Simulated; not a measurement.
```yaml
crystal:
  lattice:
    - [7.08617, 0.00000, 0.00000]
    - [0.00000, 5.79393, 0.00000]
    - [0.00000, 0.00000, 5.40430]
  atoms:
    - { symbol: Ga, position: [0.00000, 0.32614, 0.99041] }
    - { symbol: La, position: [0.50000, 0.29291, 0.98584] }
    - { symbol: Ga, position: [0.22281, 0.83499, 0.99865] }
    - { symbol: Ga, position: [0.77719, 0.83499, 0.99865] }
    - { symbol: Ga, position: [0.22281, 0.16501, 0.49865] }
    - { symbol: Ga, position: [0.77719, 0.16501, 0.49865] }
    - { symbol: La, position: [0.50000, 0.70709, 0.48584] }
    - { symbol: Ga, position: [0.00000, 0.67386, 0.49041] }
    - { symbol: N, position: [0.00000, 0.34905, 0.36378] }
    - { symbol: N, position: [0.50000, 0.28371, 0.45055] }
    - { symbol: N, position: [0.20838, 0.85460, 0.35806] }
    - { symbol: N, position: [0.79162, 0.85460, 0.35806] }
    - { symbol: N, position: [0.20838, 0.14540, 0.85806] }
    - { symbol: N, position: [0.79162, 0.14540, 0.85806] }
    - { symbol: N, position: [0.50000, 0.71629, 0.95055] }
    - { symbol: N, position: [0.00000, 0.65095, 0.86378] }
```

Level of theory: PBE (plane waves to 420 eV, PAW). Spin–orbit coupling is left out; PBE gaps are too small against experiment. Its k-point mesh 3×4×4, Fermi–Dirac width 0.01 eV.

Problem. Give the composition and order of this alloy cell, and its volume, bond lengths and gap.

Solution. A 16-atom cell of (Ga,La)N started in the wurtzite structure, site fractions Ga 0.750, La 0.250, short-range order -0.11 among the nearest mixed sites of the first mixed sublattice (0 is random, a negative value favours unlike neighbours), space group Pmc2_1 at the end, an ordered arrangement that its symmetry holds.
volume per atom: 13.87 Å³
Ga–N bonds (within 1.22 times the sum of covalent radii): 2.000 Å on average, from 1.946 to 2.097 (24)
La–N bonds (within 1.22 times the sum of covalent radii): 2.649 Å on average, from 2.340 to 3.346 (12)
check of the structure type: not passed: over a tenth of the atoms count other neighbours than the ideal type within 1.2 times their shortest bond (scaled by covalent radii), so no mixing enthalpy is given
PBE gap over the mesh and listed points off it: 1.09 eV
